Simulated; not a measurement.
The reference is BN (space group P6_3/mmc, No. 194; layered, stacked along the Cartesian z axis).

```
CELL_PARAMETERS angstrom
      2.50046     0.00000     0.00000
     -1.25023     2.16546     0.00000
      0.00000     0.00000     6.41169
ATOMIC_POSITIONS crystal
  B  0.66667 0.33333 0.25000
  B  0.33333 0.66667 0.75000
  N  0.33333 0.66667 0.25000
  N  0.66667 0.33333 0.75000
```

Cartesian axes are those of the cell as printed.

Calculations: PBEsol-D3(BJ), no spin-orbit coupling.

Now apply this change: uniaxial strain ε_xx = −1.80 %, all other strain components held at zero; the atoms relax in the strained cell.

**Question.** Predict the stress tensor and what it implies for the stiffness.

**Answer.** Stress of the strained cell less that of the base (GPa, compression positive):
```
  17.20    0.00    0.00
   0.00    4.14    0.00
   0.00    0.00    0.01
```

Then −Δσ_ii/ε with ε = -0.0180 gives secant stiffness values (nonlinear terms included at this strain): C11 ≈ 956 GPa and C12 ≈ 230 GPa.

As a check, the harmonic strain energy −½ V₀ Δσ:ε is 8.4 meV/atom; the computed energy rise is 8.3 meV/atom.

No phonon test of stability was made.
